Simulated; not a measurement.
The structure below was relaxed with PBE, no spin-orbit coupling.

Space group Cm (No. 8); a = 12.760 Å, b = 3.446 Å, c = 8.199 Å, α = γ = 90.00°, β = 104.86°

```tsv
atom	site	symmetry	x	y	z
In	2a	m	0.2825	0.0000	0.0531
In	2a	m	0.1045	0.5000	0.7203
Ga	2a	m	0.4453	0.5000	0.3939
Ga	2a	m	0.3875	0.5000	0.7700
In	2a	m	0.2275	0.0000	0.4484
In	2a	m	0.0500	0.5000	0.1146
N	2a	m	0.4035	0.0000	0.9049
N	2a	m	0.2436	0.5000	0.6110
N	2a	m	0.0640	0.0000	0.2789
N	2a	m	0.1795	0.5000	0.9890
N	2a	m	0.0003	0.0000	0.6415
N	2a	m	0.3616	0.0000	0.3248
```

**Question.** Write out a cell with all atoms.

**Answer.** 
```xyz
24
Lattice="12.7603 0.0000 0.0000 0.0000 3.4456 0.0000 -2.1032 0.0000 7.9249" Properties=species:S:1:pos:R:3 pbc="T T T"
In     3.4928     0.0000     0.4209
In    -0.1818     1.7228     5.7082
Ga     4.8534     1.7228     3.1216
Ga     3.3245     1.7228     6.1021
In     1.9600     0.0000     3.5536
In     0.3966     1.7228     0.9085
N      3.2451     0.0000     7.1714
N      1.8236     1.7228     4.8422
N      0.2295     0.0000     2.2100
N      0.2103     1.7228     7.8373
N     -1.3452     0.0000     5.0839
N      3.9308     0.0000     2.5738
In     9.8730     1.7228     0.4209
In     6.1984     0.0000     5.7082
Ga    11.2336     0.0000     3.1216
Ga     9.7047     0.0000     6.1021
In     8.3401     1.7228     3.5536
In     6.7767     0.0000     0.9085
N      9.6252     1.7228     7.1714
N      8.2037     0.0000     4.8422
N      6.6097     1.7228     2.2100
N      6.5904     0.0000     7.8373
N      5.0349     1.7228     5.0839
N     10.3109     1.7228     2.5738
```
This is the conventional cell.

These are small ordered cells, not random alloys; other orderings at the same x differ. No phonon test of stability was made. The cell was made from InN by this change: x(Ga) = 0.333, 12 atoms, Cm.
